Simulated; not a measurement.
## WSi2: response to strain

The reference is WSi2 (space group I4/mmm, No. 139; a = 3.2289 Å, c = 7.8697 Å; relaxed with 0.1 eV smearing). Axes: x, y, z lie along a, b, c of the conventional cell.

Strains are applied to the cell and any free atomic positions relax; under biaxial strain the out-of-plane vector relaxes too; under stress the whole cell relaxes.

All numbers come from PBE, PAW, 420 eV (no spin-orbit coupling).

Notes on the quantities. pressure: mean of the normal stresses, compression positive; energy relative to the base: free energy F.

```csv
variant,pressure,energy relative to the base,space group,shortest interatomic distance
base,0.0 GPa,0 meV/atom,I4/mmm (No. 139),2.605 Å
"biaxial strain −3.84 %, plane normal [001], relaxed out of plane",(withheld),(withheld),I4/mmm (No. 139),(withheld)
"biaxial strain −2.28 %, plane normal [001], relaxed out of plane",8.3 GPa,+23 meV/atom,I4/mmm (No. 139),2.592 Å
"biaxial strain +0.51 %, plane normal [001], relaxed out of plane",-1.7 GPa,+1.1 meV/atom,I4/mmm (No. 139),2.598 Å
"biaxial strain +1.82 %, plane normal [001], relaxed out of plane",-5.6 GPa,+14 meV/atom,I4/mmm (No. 139),2.582 Å
isotropic strain −1.42 %,10.3 GPa,+18 meV/atom,I4/mmm (No. 139),2.578 Å
uniaxial strain ε_xx = +0.81 %,-1.7 GPa,+1.1 meV/atom,Immm (No. 71),2.603 Å
uniaxial strain ε_yy = −0.13 %,0.3 GPa,0.0 meV/atom,Immm (No. 71),2.605 Å
tensor shear ε_xy = +0.62 %,0.0 GPa,+1.3 meV/atom,Fmmm (No. 69),2.605 Å
"uniaxial stress, 2 GPa tension along z",–,+0.4 meV/atom,I4/mmm (No. 139),2.615 Å
```

**Question.** What belongs in the blanks?

**Answer.** 
- biaxial strain −3.84 %, plane normal [001], relaxed out of plane, pressure: 14.7 GPa
- biaxial strain −3.84 %, plane normal [001], relaxed out of plane, energy relative to the base: +68 meV/atom
- biaxial strain −3.84 %, plane normal [001], relaxed out of plane, shortest interatomic distance: 2.569 Å

Beyond what the load breaks, stability against distortions was not tested. All final runs are without spin polarisation.
